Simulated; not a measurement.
# Mg₂Si (Fm-3m): band-edge transport data

Consider the following.

```
Mg2Si
1.0
    0.00000     3.16271     3.16271
    3.16271     0.00000     3.16271
    3.16271     3.16271     0.00000
Mg Si
2 1
Cartesian
  1.58135   1.58135   1.58135
  4.74406   4.74406   4.74406
  0.00000   0.00000   0.00000
```

Method: r2SCAN, rigid bands (plane waves, PAW, scalar-relativistic). Condition of this run: functional r2SCAN on the same cell. Cell: cell and atoms relaxed with PBEsol.

- band gap = 0.44 eV
- electron conductivity mass (300 K, dilute) = 0.28 mₑ
- hole conductivity mass (300 K, dilute) = 0.39 mₑ
- effective density of states N_c (300 K) = 1.2e19 cm⁻³
- effective density of states N_v (300 K) = 6.6e19 cm⁻³
- density-of-states mass, electrons = 0.61 mₑ
- density-of-states mass, holes = 1.91 mₑ
- Seebeck coefficient, n-type 1e19 cm⁻³, 300 K = -238 μV/K
- Seebeck coefficient, p-type 1e19 cm⁻³, 300 K = 367 μV/K
- best p-type power factor at 300 K for τ = 10 fs (best axis; densities from 1e16 to 1e21 cm⁻³ tried, whether or not they can be reached) = 22 μW/(cm·K²) at 1e20 cm⁻³

Rigid bands; masses and Seebeck coefficients take one relaxation time τ for all states and one kind of carrier; polarons and phonon drag are left out. Spin-orbit coupling is left out; where it splits the top of the valence band, N_v and the p-type Seebeck coefficient come out somewhat high without it. Geometry: cell and atoms relaxed with PBEsol.
